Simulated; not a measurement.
Consider a (111) superlattice of 14 double layers of ZnSe and 4 of ZnTe (both in the zinc blende type), in-plane lattice that of InP; the cell holds Zn18Se14Te4. Offsets are the edge of ZnTe less that of ZnSe.

Computed with PBE (plane waves to 420 eV, PAW). Spin–orbit coupling is left out; with elements this heavy it can move edges by tenths of an eV. Its k-point mesh 9×9×1, Fermi–Dirac width 0.01 eV.

Problem. Predict its period, gap and valence offset.

Solution. 
| Quantity | Value |
|---|---|
| period | 59.87 Å |
| in-plane lattice vector | 4.214 Å |
| strain of bulk ZnSe held on this lattice, in plane and along the normal | +3.96 %, then -2.27 % |
| strain of bulk ZnTe held on this lattice, in plane and along the normal | -3.56 %, then +2.09 % |
| PBE gap of the superlattice over the mesh and listed points off it | 0.18 eV |
| slope of the mean potential energy in ZnSe | -0.4 MV/cm × e |
| slope of the mean potential energy in ZnTe | +1.1 MV/cm × e |
| valence offset, ZnTe less ZnSe (PBE) | +0.71 eV |
